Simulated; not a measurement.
Base system: ZnSnP$_{2}$ in the chalcopyrite structure (space group I-42d, No. 122; a = 5.650 Å, c = 11.325 Å).

The change: a hydrostatic pressure of 60 GPa.

Levels (PAW): r2SCAN (500 eV, no spin-orbit coupling); HSE06 (420 eV, scalar-relativistic without spin-orbit coupling).

The geometry is relaxed with r2SCAN.

- r2SCAN lowest conduction level above the VBM at special points: M 0.49 eV; Γ 0.60 eV; S 0.91 eV

Question: What does HSE06 give at this geometry for the lowest conduction level above the VBM at special points?

Answer: The lowest conduction level above the VBM at special points changes from M 0.49 eV; Γ 0.60 eV; S 0.91 eV to M 0.83 eV; Γ 0.94 eV; S 1.34 eV.

Single points use the geometry relaxed with r2SCAN. Their cutoffs differ, which shifts pressures a little. The hybrid gap comes from the SCF mesh plus the semilocal run's edge points and a few special points and is an upper bound. The levels and masses belong to the bands next to the band gap. Load acts through the strain it causes; cell and atoms are relaxed under it. Stability against distortions was not tested. Competing high-pressure phases were not computed.
